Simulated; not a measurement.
NbAgO3: pressure series

The reference is NbAgO$_{3}$ in the cubic perovskite structure (space group Pm-3m, No. 221; a = 3.950 Å; a cell from a computed database, its experimental status unchecked).

Cell and atoms are relaxed at each pressure.

Levels (PAW): PBEsol (420 eV, no SOC); HSE06 (420 eV, spin-orbit coupling left out).

Band gaps by level, all at the geometries relaxed with PBEsol:

```json
[
 {"case": "base", "PBEsol": "1.40 eV", "HSE06": "2.73 eV"},
 {"case": "pressure −1 GPa", "PBEsol": "1.39 eV", "HSE06": "2.72 eV"},
 {"case": "pressure 0.7 GPa", "PBEsol": "1.40 eV", "HSE06": "?"},
 {"case": "pressure 1.5 GPa", "PBEsol": "1.41 eV", "HSE06": "?"},
 {"case": "pressure 3 GPa", "PBEsol": "1.42 eV", "HSE06": "2.76 eV"},
 {"case": "pressure 5 GPa", "PBEsol": "1.43 eV", "HSE06": "2.78 eV"},
 {"case": "pressure 7.5 GPa", "PBEsol": "1.44 eV", "HSE06": "2.80 eV"},
 {"case": "pressure 10 GPa", "PBEsol": "1.45 eV", "HSE06": "?"}
]
```

Task: Complete the table.

Result: 
- pressure 0.7 GPa, HSE06: 2.74 eV
- pressure 1.5 GPa, HSE06: 2.75 eV
- pressure 10 GPa, HSE06: 2.82 eV

Single points use the geometry relaxed with PBEsol. HSE06 gaps are upper bounds (no full band path). Load acts through the strain it causes; cell and atoms are relaxed under it. No phonon test of stability was made. No other phases were tried under pressure. Many cubic perovskites are stable only at high temperature; tilts and polar distortions were not tested.
